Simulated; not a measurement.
**S on the (111) surface of silicon (2x1 π-bonded chains, buckling started the other way; a constructed slab, bottom: 2 H on 2 bottom sites), one in a cell of 52 Å², started at the site 'over Si at depth 1.3 Å'**

Computed with PBE (plane waves to 420 eV, PAW).

Model: 37-atom slab, 12.2 Å thick at the start with caps and adatoms under the adsorbate (thin: gaps and levels are the slab's own), 3x3x1 mesh, Fermi-Dirac 0.01 eV, dipole correction, 20 atoms held, the rest relaxed; held to the start's symmetry, so lower structures may exist; spin-polarised, no spin-orbit, no U, no dispersion correction. The starting moment vanished. At the end it is bonded to 2 Si. In PBE this state lies 0.40 eV over the lowest of the starts that converged ('hollow Si over Si at depth 4.2 Å', where the adsorbate rearranged the host).

* **energy of the end state, in which the adsorbate broke or entered a bond of the host, against ⅛ S8(g)**: -20.2 kcal/mol
* **change of the step from the bottom to the top vacuum level, against the clean slab**: 0.21 eV
* **energy released by relaxation**: 1.48 eV
* **height of the binding atom over the mean of the host atoms within 0.3 Å of the top one**: 63.4 pm
* **magnetic moment of the cell**: 0.00 μB
* **largest move of a host atom**: 0.42 Å
* **caution**: the clean host was not checked against rearrangement in a larger or rattled cell
* **note**: in the relaxation the adsorbate left its starting site by 0.6 Å
* **cost**: about 22 core-minutes (a rough figure)

A negative adsorption energy means that the adsorbate is more stable on the surface than in its reference.
